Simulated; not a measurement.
Band offsets of CdS less ZnSe at a (001) junction, both in the zinc blende type (CdS held in this type, which need not be the stable form) on the lattice of Ge, plain interfaces, from a 6/6 superlattice relaxed at PBE. Every level ran on that geometry; hybrids on coarser meshes.

Levels used, each named beside its values: PBE (plane waves to 420 eV, PAW); r2SCAN (plane waves to 500 eV, PAW); HSE06 (plane waves to 420 eV, PAW). Geometries and values that name no level are of the first. No spin–orbit coupling; PBE gaps are too small against experiment. Its k-point mesh 6×6×1, Fermi–Dirac width 0.01 eV. HSE06 ran on meshes of its own (5×5×4, 5×5×3, 4×4×1); its edges and gaps are taken over the mesh and over extra points off it, mostly where PBE has its edges.

```csv
level,valence offset (eV),conduction offset (eV),alignment
PBE,-0.36,-0.46,type II
r2SCAN,-0.39,-0.61,type II
"HSE06 edges, PBE line-up",(withheld),(withheld),(withheld)
HSE06,(withheld),(withheld),–
```

Question: Complete the blanks.

Answer: 
- HSE06 edges, PBE line-up, valence offset (eV): -0.38
- HSE06 edges, PBE line-up, conduction offset (eV): -0.57
- HSE06 edges, PBE line-up, alignment: type II
- HSE06, valence offset (eV): -0.45
- HSE06, conduction offset (eV): -0.64

Against the last row, PBE's valence offset differs by +0.09 eV and its conduction offset by +0.18 eV (PBE less that row).
